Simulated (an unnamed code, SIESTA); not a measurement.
**One structure in several programs: MoTe2 (P1, 6 atoms in the cell)**

Self-consistent single point.

```
MoTe2
1.0
    1.76000    -3.04841     0.00000
    1.76000     3.04841     0.00000
    0.00000     0.00000    13.96000
Te Mo
4 2
Direct
  0.33972   0.64366   0.87762
  0.68308   0.35618   0.38375
  0.67248   0.33391   0.12378
  0.31317   0.64053   0.62159
  0.32263   0.64889   0.24832
  0.66891   0.37685   0.74493
```

Shared settings, as the unnamed code writes them: kpoints.mp_grid.grid = 5 5 1; magnetization.spin_orbit = true; scf.occupations.method = fermi_dirac; scf.occupations.width = 0.01 eV. Potentials and cutoffs stand in the table.

```tsv
code	model	pressure (GPa)	largest force (eV/Å)	gap on the mesh (eV)	cutoff
unnamed code	PBE with spin-orbit coupling, PAW files	4.47	3.359	0.608	420 eV
SIESTA	GGA PBE with spin-orbit coupling, numerical atomic orbitals TZP, PseudoDojo PBE fully relativistic norm-conserving potentials (rewritten from UPF to PSML)	–	3.540	0.620	grid 300 Ry
```

Size of the force on each atom (eV/Å): Sizes of forces hide their directions.

```tsv
code	Te1	Te2	Te3	Te4	Mo5	Mo6
unnamed code	1.533	0.923	1.025	2.190	1.885	3.359
SIESTA	1.686	0.780	1.400	2.569	2.009	3.540
```

A dash marks a value that a program does not give, or that is left out as unsure.

Gaps are read on the mesh.

The spread over the programs that give each value: largest force within 0.181 eV/Å; gap on the mesh within 0.012 eV.

SIESTA uses small atom-centred bases, whose incompleteness enters pressures, forces and empty levels differently from a plane-wave cutoff.

The starting cell has typed, rounded lattice constants, without a prior relaxation at this level. Its atoms were displaced at random from the sites of space group no. 194.

Keys are those of the unnamed code.
